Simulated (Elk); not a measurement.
A self-consistent single point of KBr (Fm-3m, 2 atoms in the cell) with Elk.

Method of the run: PBEsol, all-electron FP-LAPW, Elk's shipped species files, APW+lo basis with extra local orbitals run with Elk 10.2.4.

```
KBr
1.0
    0.00000     3.30000     3.30000
    3.30000     0.00000     3.30000
    3.30000     3.30000     0.00000
K Br
1 1
Cartesian
  0.00000   0.00000   0.00000
  3.30000   3.30000   3.30000
```

Reference input (self-consistent single point, DFT, PBE, all-electron FP-LAPW, Elk's shipped species files, APW+lo basis with extra local orbitals): xctype = 20; rgkmax = 8; stype = 3; swidth = 0.00183747 Ha; ngridk = 6 6 6; tforce = true; gmaxvr = 18 1/bohr; lmaxapw = 10; lmaxo = 8; nxlo = 2; lorbcnd = true; lradstp = 2. This run's input differs from it in these lines:

```diff
@@ -4,3 +4,3 @@
 xctype
-  20
+  22
```

The program printed (abridged):

```
│ Self-consistent loop started │
│ Loop number : 1 │
 total energy                :     -3213.43627576
│ Loop number : 2 │
 total energy                :     -3213.34617069
RMS change in Kohn-Sham potential (target) :   0.1896018103     (  0.1000000000E-05)
Absolute change in total energy (target)   :   0.9010506762E-01 (  0.1000000000E-03)
│ Loop number : 3 │
 total energy                :     -3212.30352890
RMS change in Kohn-Sham potential (target) :   0.1614865995     (  0.1000000000E-05)
Absolute change in total energy (target)   :    1.065168061     (  0.1000000000E-03)
│ Loop number : 4 │
   [... lines left out ...]
Absolute change in total energy (target)   :   0.9621941122E-03 (  0.1000000000E-03)
│ Loop number : 13 │
 total energy                :     -3206.40544545
RMS change in Kohn-Sham potential (target) :   0.1595168629E-06 (  0.1000000000E-05)
Absolute change in total energy (target)   :   0.2669324222E-03 (  0.1000000000E-03)
│ Loop number : 14 │
 total energy                :     -3206.40544026
RMS change in Kohn-Sham potential (target) :   0.5272144645E-07 (  0.1000000000E-05)
Absolute change in total energy (target)   :   0.7192120665E-04 (  0.1000000000E-03)
Convergence targets achieved

│ Loop number : 15 │

Energies :
 Fermi                       :     0.288122278397E-01
 total energy                :     -3206.40543774

Density of states at Fermi energy :   0.5439624478E-07
 (states/Hartree/unit cell)

Estimated indirect band gap :   0.1574450140
 from k-point      1 to k-point      1
Estimated direct band gap   :   0.1574450140
 at k-point      1

Charges :
 core                        :    28.00000000
 valence                     :    26.00000000
 interstitial                :    2.898747114
 muffin-tins (core leakage)
  species :    1 (K)
   atom    1                 :    17.58501187     (  0.1164172456E-06)
  species :    2 (Br)
   atom    1                 :    33.51624102     (  0.2362490724E-04)
 total in muffin-tins        :    51.10125289
   [... lines left out ...]
   total force               :     0.00000000   -0.00000000    0.00000000
   total magnitude           :     0.00000000
 species :    2 (Br)
  atom :    1
   Hellmann-Feynman          :     0.00000000   -0.00000000   -0.00000000
   IBS                       :    -0.00000000    0.00000000    0.00000000
   total force               :    -0.00000000    0.00000000   -0.00000000
   total magnitude           :     0.00000000
```

The run converged in 15 iterations. The count includes the last loop, which Elk runs after its targets are met. Against the reference run the gap on the mesh goes from 4.441 to 4.284 eV.

The starting cell has typed, rounded lattice constants, without a prior relaxation at this level. Values depend on the basis (sphere radii, cutoffs, local orbitals), which need not be converged.
